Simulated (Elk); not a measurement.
**Short convergence ladders for Ca (Fm-3m, 1 atom in the cell)**

```xyz
1
Lattice="0.0000 2.7984 2.7984 2.7984 0.0000 2.7984 2.7984 2.7984 0.0000" Properties=species:S:1:pos:R:3 pbc="T T T"
Ca     0.0000     0.0000     0.0000
```

Base method: PBEsol, all-electron FP-LAPW, Elk's shipped species files, LAPW+lo basis in Elk.

Base settings: xctype = 22; rgkmax = 8; stype = 3; swidth = 0.00367493 Ha; ngridk = 5 5 5; gmaxvr = 16 1/bohr; nxoapwlo = 1.

**Shifted k-point meshes**

In this ladder: vkloff = 0.5 0.5 0.5.

Only quantities that move along the ladder and can be compared are tabulated.

```csv
ngridk,free energy less the last step's (meV/atom)
2 2 2,-30.29
3 3 3,34.85
4 4 4,6.63
6 6 6,-0.17
8 8 8,-0.13
10 10 10,0.02
12 12 12,0.00
15 15 15,-0.03
16 16 16,0.00
```

Coarsest ngridk that holds the free energy within 0.5 meV/atom of the last step, with all finer ones: 6 6 6; the step before is off by 6.6 meV/atom.

**The k-point mesh at a smearing width of 0.3 eV**

In this ladder: swidth = 0.0110248 Ha.

Only quantities that move along the ladder and can be compared are tabulated.

```tsv
ngridk	free energy less the last step's (meV/atom)
4 4 4	-24.98
5 5 5	4.88
6 6 6	-0.08
9 9 9	-0.16
11 11 11	0.01
14 14 14	0.05
20 20 20	0.00
24 24 24	0.00
```

Coarsest ngridk that holds the free energy within 1 meV/atom of the last step, with all finer ones: 6 6 6; the step before is off by 4.9 meV/atom.

**The width of Methfessel-Paxton smearing**

In this ladder: stype = 1; ngridk = 8 8 8.

Narrow widths need finer meshes than wide ones, so the last steps can hold mesh noise.

Only quantities that move along the ladder and can be compared are tabulated; pressure and forces are left out, as mesh noise rules them at narrow widths.

```tsv
swidth	total energy (no entropy term) less the last step's (meV/atom)
0.0367493 Ha	7.13
0.0183747 Ha	-11.97
0.0110248 Ha	-4.41
0.00734986 Ha	1.60
0.00367493 Ha	0.45
0.00183747 Ha	0.00
```

Widest swidth that holds the total energy (no entropy term) within 1 meV/atom of the last step, with all finer ones: 0.00367493 Ha; the step before is off by 1.6 meV/atom.

On the base run: the starting cell has typed, rounded lattice constants, without a prior relaxation at this level. Its lattice was rescaled by up to half a per cent. Values depend on the basis (sphere radii, cutoffs, local orbitals), which need not be converged.

Left out of this page: 2 runs of the series outside the window shown, repeating another row's setting, or not comparable.
